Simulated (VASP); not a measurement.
## CaO: band gap against strain

CaO (rock salt, Fm-3m, 13.618 Å³/atom and stress up to 0.09 GPa in the relaxed cell, cube axes along x, y and z) under a strain ε along a cube axis (axis z), the other axes held. PBEsol in VASP (plane waves, PAW), 600 eV, 12×12×12 Γ-centred mesh, Gaussian smearing 0.05 eV; ions are relaxed, or left where forces stay under 0.02 eV/Å, within the symmetry of each cell. Gaps are the smallest on the run's k-mesh, which can miss an edge that lies off it, without spin-orbit coupling; in all rows the valence edge lies at Γ and the conduction edge at about 1.3 Å⁻¹ from Γ.

Here s stands for strain and Eg for gap.

```
strain (%)  gap (eV)
----------  --------
-3.00              ?
-1.50           3.45
-1.00           3.48
-0.50           3.50
0.00            3.53
```

Question: Fit Eg against s with a straight line, and predict the withheld value at s = -3.00.

Answer: Means: s -0.75000, Eg 3.490. About the means, the sum of products is 0.065000 and the sum of squares of s is 1.2500; the slope is their ratio. Least squares gives Eg = 3.529 + 0.0520·s. Residuals (row less fit): -0.001, 0.003, -0.003, 0.001; standard error 0.003 (degrees of freedom: 2). Over these rows the gap moves by 5.2 ± 0.3 eV per unit strain. At the withheld row, Eg = 3.529 + 0.0520 × (-3.0) = 3.373 eV. The calculation gives 3.37 eV, which the fit meets to the printed digits. The row lies outside the fitted rows, so this is an extrapolation. The scatter of the fitted rows lies at the last printed digit.

Rows are the converged runs of the series near zero and its far end; series whose fitted rows scatter by over a few per cent of the range, as at a crossing or softening among them, aren't shown in this form, nor equations of state whose B0' disagrees with the runs' pressures. Most that stay on the fit to the last digits aren't either.
